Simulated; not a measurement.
# A series of runs on Li4MnCo3O8 (P-1, 16 atoms in the cell)

```xyz
16
Lattice="3.0021 0.0000 0.0000 0.1508 5.1697 0.0000 1.2021 0.7607 9.8936" Properties=species:S:1:pos:R:3 pbc="T T T"
Li     3.5504     1.2113     7.4032
Li     0.8047     4.7191     2.4904
Li     2.2562     2.1250     2.4253
Li     2.0989     3.8054     7.4683
Mn     0.6765     2.9652     4.9468
Co     2.3679     3.8812     0.0139
Co     1.9871     2.0492     9.8798
Co     2.1021     0.3804     4.9468
O      2.1514     5.5039     8.7466
O      2.2036     0.4265     1.1471
O      0.6066     1.2121     3.8925
O      3.7484     4.7183     6.0011
O      3.5687     2.9338     8.7359
O      0.7863     2.9966     1.1578
O      2.3444     3.8952     3.8185
O      2.0107     2.0352     6.0751
```
Moments meant for the start (each program seeds them in its own way; μB, in the order of the atoms Li Li Li Li Mn Co Co Co O O O O O O O O): 0.0 0.0 0.0 0.0 4.0 0.0 0.0 0.0 0.0 0.0 0.0 0.0 0.0 0.0 0.0 0.0.

Base run A: LDA (PW92), default PAW files made with PBE, self-consistent single point.

Its settings: basis.ecutwfc = 420 eV; kpoints.mp_grid.grid = 5 3 2; hamiltonian.xc = lda; hamiltonian.pseudopotentials = {kind: paw} (the program's default PAW files); magnetization.spin_polarized = true; scf.occupations.method = fermi_dirac; scf.occupations.width = 0.01 eV.

The starting cell comes from a database of computed structures (which also holds hypothetical and non-ambient phases and stackings), without a prior relaxation at this level. Its lattice was rescaled by a random factor within 2.5 % of one. Only Mn was given a starting moment. The three Co atoms can carry moments too, and other magnetic starts weren't tried, so a lower magnetic state may exist. In the base run, with a pressure of about -30 GPa the cell is away from its equilibrium volume at this level. In the base run, forces exceed 1 eV/Å. The program's pressure includes its estimate of the finite-basis (Pulay) stress. Without a gap this mesh is coarse (it stands for a supercell whose shortest vector is 15 Å).

ΔF is the free energy per atom less that of run A. 

The first pressure column holds the program's estimate of the finite-basis (Pulay) stress, which hides part of the cutoff error; the other is without it.

In some runs the Pulay estimate is large (up to 160 GPa), a sign of a cutoff far from converged.

Run A gave: pressure (GPa) -29.87; largest force (eV/Å) 2.471; size of the net moment (μB/atom) 0.24; pressure at a fixed set of plane waves (GPa) -30.78.

Runs:
- B: lattice scaled by 0.97
- C: lattice scaled by 0.97; basis.ecutwfc: 420 eV → 250 eV
- D: lattice scaled by 0.985
- E: lattice scaled by 0.985; basis.ecutwfc: 420 eV → 250 eV
- F: lattice scaled by 1.015
- G: lattice scaled by 1.015; basis.ecutwfc: 420 eV → 250 eV
- H: lattice scaled by 1.03
- I: lattice scaled by 1.03; basis.ecutwfc: 420 eV → 250 eV
- J: basis.ecutwfc: 420 eV → 250 eV

**Question.** What does run B change against A?

**Answer.** The free energy drops by 136 meV/atom, the pressure goes from -29.87 to -21.05 GPa, the largest force goes from 2.471 to 2.108 eV/Å and the size of the net moment hardly changes (0.24 to 0.22 μB/atom).

**Question.** What does run C change against A?

**Answer.** The free energy rises by 1.70 eV/atom, the pressure goes from -29.87 to -29.14 GPa, the largest force goes from 2.471 to 2.992 eV/Å and the size of the net moment moves little (0.24 to 0.22 μB/atom).

**Question.** What does run D change against A?

**Answer.** The free energy goes down by 74.6 meV/atom, the pressure goes from -29.87 to -26.12 GPa, the largest force goes from 2.471 to 2.309 eV/Å and the size of the net moment hardly changes (0.24 to 0.23 μB/atom).

| run | ΔF (meV/atom) | pressure (GPa) | largest force (eV/Å) | size of the net moment (μB/atom) | pressure at a fixed set of plane waves (GPa) |
|---|---|---|---|---|---|
| A | 0.00 | -29.87 | 2.471 | 0.24 | -30.78 |
| B | -135.7 | -21.05 | 2.108 | 0.22 | -22.04 |
| C | 1702.6 | -29.14 | 2.992 | 0.22 | -191.87 |
| D | -74.6 | -26.12 | 2.309 | 0.23 | -27.07 |
| E | 1788.7 | -31.68 | 3.153 | 0.23 | -190.73 |
| F | 85.8 | -32.72 | 2.592 | 0.25 | -33.59 |
| G | 1965.8 | -37.26 | 3.168 | 0.24 | -183.52 |
| H | 179.3 | -29.61 | 1.949 | 0.70 | -30.45 |
| I | 2080.7 | -33.14 | 2.561 | 0.69 | -175.12 |
| J | 1876.1 | -36.12 | 3.220 | 0.24 | -187.77 |

Runs H and I ended in a different magnetic state from the rest, with a much larger net moment, so their pressures and forces don't continue the trend of the other runs.

Keys are those of the program.
